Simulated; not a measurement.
Start of a relaxation of fluorite-type NiSi2 (1 1 0) on cubic KTaO3 (1 1 0) (film strained to the substrate, started from cuts of the bulks and a machine-learned relaxation; slabs K4Ta4O14 and Ni6Si12, which can lie off the formulas), prepared with a machine-learned potential:

```xyz
40
Lattice="5.6916 0.0000 0.0010 0.0000 4.0246 0.0426 0.0041 1.2694 23.7899" Properties=species:S:1:pos:R:3 pbc="T T T"
K      1.1713     4.0602     1.9844
Ta     4.0073     2.0761     2.2063
O      2.6733     2.0096     0.7019
O      5.3712     2.0001     0.7332
O      4.0135     4.0054     2.2748
K      4.0169     4.0098     5.0521
Ta     1.1654     1.9975     5.0155
O      5.4487     1.9791     3.5965
O      2.5712     1.9782     3.5829
O      1.1731     3.9672     5.0404
K      1.1706     3.9519     7.8884
Ta     4.0102     1.9464     7.8821
O      2.6005     1.9327     6.4392
O      5.4463     1.9326     6.4557
O      4.0180     3.9176     7.9021
K      4.0144     3.8889    10.9710
Ta     1.1595     1.9288    10.6872
O      5.4141     1.8856     9.3138
O      2.6000     1.8841     9.2957
O      1.1680     3.8738    10.6618
O      2.5223     1.8485    12.1564
O      5.5210     1.8340    12.1902
Ni     1.0401     1.4392    15.5696
Ni     3.9330     3.7240    14.2519
Ni     1.0079     1.2279    19.1526
Ni     3.8535     3.2826    17.4666
Ni     1.0857     1.2793    22.4295
Ni     3.8859     3.2689    21.0086
Si     2.2890     3.4603    15.7135
Si     2.7580     1.7038    13.8238
Si     5.1683     1.6945    13.8424
Si     5.5096     3.4597    15.7655
Si     2.3493     3.2573    19.2147
Si     2.5207     1.3455    17.3867
Si     5.2082     1.3161    17.4100
Si     5.3729     3.3060    19.2267
Si     2.3239     3.2922    22.8327
Si     2.6354     1.2865    20.8731
Si     5.1373     1.2660    20.9494
Si     5.6079     3.2840    22.8504
```

Method: PBE (plane waves to 420 eV, PAW). Spin–orbit coupling is left out; the runs are not spin-polarised. Its k-point mesh 5×7×1, Fermi–Dirac width 0.05 eV.

Held fixed: cell quantities a, b, gamma; free forces relaxed under 0.04 eV/Å.

Question: What does it relax into, and how much energy is released?

Answer: The energy falls by 0.500 eV, and the end has space group Pm.

```xyz
40
Lattice="5.6916 0.0000 0.0000 0.0000 4.0242 0.0693 0.0002 1.4284 23.6524" Properties=species:S:1:pos:R:3 pbc="T T T"
K      1.1159     4.0324     2.0132
Ta     3.9617     2.0619     2.2009
O      2.6438     2.0033     0.6922
O      5.2803     2.0032     0.6924
O      3.9620     3.9888     2.2698
K      3.9614     3.9843     5.0411
Ta     1.1155     1.9926     4.9880
O      5.4103     1.9574     3.5527
O      2.5130     1.9576     3.5524
O      1.1159     3.9429     5.0254
K      1.1156     3.9345     7.8494
Ta     3.9614     1.9430     7.8340
O      2.5390     1.9111     6.4104
O      5.3846     1.9111     6.4107
O      3.9617     3.8928     7.8645
K      3.9619     3.8749    10.8778
Ta     1.1159     1.9167    10.6221
O      5.3589     1.8567     9.2686
O      2.5645     1.8568     9.2683
O      1.1161     3.8431    10.6204
O      2.4348     1.8039    12.1279
O      5.4898     1.8037    12.1284
Ni     1.1165     1.5963    15.4449
Ni     3.9620     3.7436    14.1187
Ni     1.1164     1.5413    19.1791
Ni     3.9623     3.6113    17.2932
Ni     1.1165     1.4504    22.3563
Ni     3.9623     3.5515    21.0263
Si     2.3458     3.6113    15.5718
Si     2.7398     1.7195    13.7508
Si     5.1844     1.7195    13.7512
Si     5.5785     3.6114    15.5716
Si     2.4638     3.5582    19.1542
Si     2.6150     1.5954    17.3190
Si     5.3096     1.5954    17.3189
Si     5.4609     3.5582    19.1542
Si     2.3378     3.4660    22.7200
Si     2.7328     1.5370    20.9017
Si     5.1917     1.5370    20.9018
Si     5.5866     3.4660    22.7202
```
